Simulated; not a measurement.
In a bare Be wire along [11-20], 7 atoms a period, spin-degenerate bands cross the Fermi level 3 times between Γ and the zone edge.

These are PBE (plane waves to 420 eV, PAW) values and carry that method's errors. Mesh 1×1×28. No spin polarisation. One-dimensional cell, images about 11 Å apart. An idealised model, cut from the bulk lattice. Only distortions within the start's symmetry and period were free.

What are the conductance and the two-terminal resistance of a perfect, endless piece?

Each crossing on the half of the zone with k > 0 has a partner at −k, so it gives one mode in each direction. Counting spin there are 6 modes, each carrying e²/h = 38.74 μS. G = 6 × 38.74 = 232.4 μS and R = 1/G = 4.30 kΩ, whatever the length. Scattering by phonons, roughness and contacts can only raise R.
